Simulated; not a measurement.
La on the 1x1 (111) surface of fcc Ni, ferromagnetic, one in a 2x2 cell, energies for each (21.5 Å²). Energies are against an atom of fcc La, without zero-point or thermal terms; each row is named by its start. No converged result for: 1 more start.

Calculation: PBE (plane waves to 420 eV, PAW).

Model: 17-atom slab, 6.0 Å thick at the start under the adsorbate (thin: gaps and levels are the slab's own), 7x7x1 mesh, Fermi-Dirac 0.1 eV, dipole correction, 8 atoms held, the rest relaxed; each run with such symmetry as its start has; spin-polarised, no spin-orbit, no U, no dispersion correction.

A negative adsorption energy means that the adsorbate is more stable on the surface than in its reference. Starts that drift may end in the same place. Heights count from the host atoms within 0.3 Å of the top one. The six Ni under "bonded to" come from a loose distance cutoff: only the three around the hollow are close neighbours, and the other three are about 3.5 Å away.

```json
[
 {"starting site": "hollow Ni-Ni-Ni over Ni at depth 2.0 Å", "E_ads (eV)": "-1.98", "height (Å)": "2.03", "nearest host atom (Å)": "Ni 2.53", "bonded to": "6 Ni", "Δ work function (eV)": "-2.63", "lateral drift (Å)": "0.0", "moment (μB)": "8.4"},
 {"starting site": "hollow Ni-Ni-Ni over Ni at depth 4.0 Å", "E_ads (eV)": "-1.92", "height (Å)": "…", "nearest host atom (Å)": "Ni 2.54", "bonded to": "6 Ni", "Δ work function (eV)": "-2.64", "lateral drift (Å)": "0.0", "moment (μB)": "8.4"},
 {"starting site": "bridge Ni-Ni (span 2.5 Å)", "E_ads (eV)": "-1.98", "height (Å)": "2.03", "nearest host atom (Å)": "Ni 2.53", "bonded to": "6 Ni", "Δ work function (eV)": "-2.63", "lateral drift (Å)": "0.7", "moment (μB)": "8.4"}
]
```

Question: Complete the blanks.

Answer: 
- hollow Ni-Ni-Ni over Ni at depth 4.0 Å, height (Å): 2.04
